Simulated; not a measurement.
The reference is PtS (space group P4_2/mmc, No. 131; a = 3.4750 Å, c = 6.0674 Å). Axes: x, y, z lie along a, b, c of the conventional cell.

Perturbation: uniaxial strain ε_yy = −4.76 %, all other strain components held at zero, atoms relaxed at fixed cell.

Levels (PAW): PBEsol (420 eV, scalar-relativistic without spin-orbit coupling); r2SCAN (500 eV, without spin-orbit coupling); HSE06 (420 eV, no spin-orbit coupling).

One geometry, relaxed with PBEsol, under each level:

```csv
level,band gap,lowest conduction level above the VBM at special points,electron mass,pressure
PBEsol,0.34 eV,S 0.45 eV; X 0.67 eV; Y 0.84 eV; Z 1.25 eV,"0.34 mₑ along x, 0.48 mₑ along y, 0.24 mₑ along z (off the special points)",7.57 GPa
r2SCAN,0.65 eV,S 0.80 eV; X 1.06 eV; Y 1.21 eV; Z 1.52 eV,"0.33 mₑ along x, 0.53 mₑ along y, 0.26 mₑ along z (off the special points)",11.13 GPa
HSE06,…,…,–,–
```

Task: Give the withheld HSE06 results: the band gap, and the lowest conduction level at S, X, Y and Γ (Z was not computed with HSE06).

Result: 
- HSE06, band gap: 1.38 eV
- HSE06, lowest conduction level above the VBM at special points: S 1.68 eV; X 1.73 eV; Y 1.87 eV; Γ 4.71 eV

Single points use the geometry relaxed with PBEsol. Their cutoffs differ, which shifts pressures a little. HSE06 gaps are upper bounds (no full band path). Spin-orbit coupling, missing from the scalar runs, can matter with Pt. Effective masses come from finite differences of ±0.01 Å⁻¹. Stability against distortions was not tested. k-point labels follow the strained cell's own Brillouin zone, whose shortest axis comes first: X is the zone-boundary point along y, and Y the one along x.
